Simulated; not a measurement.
Start from GeSe (space group P6_3mc, No. 186; a = 4.710 Å, c = 5.685 Å; a hypothetical phase, not in the database extracts checked). Axes: x lies along a and z along c of the hexagonal cell.

All numbers come from Kohn–Sham DFT with the PBEsol functional, run with PAW and 420 eV plane waves, no spin-orbit coupling, earlier PAW set.

Now apply this change: uniaxial strain ε_xx = +1.34 %, all other strain components held at zero, atoms relaxed at fixed cell.

Question: Predict the stress tensor and what it implies for the stiffness.

Answer: Stress of the strained cell less that of the base (GPa, compression positive):
```
  -0.78    0.00    0.00
   0.00   -0.87    0.00
   0.00    0.00   -0.07
```

Then −Δσ_ii/ε with ε = 0.0134 gives secant stiffness values (nonlinear terms included at this strain): C11 ≈ 58 GPa and C12 ≈ 65 GPa.

C11 comes out below C12, while a mechanically stable hexagonal crystal needs C11 > C12. This points to a hypothetical phase that is soft or unstable against in-plane shear and held by its symmetry; a single finite strain does not settle which. Phonons were not tested.
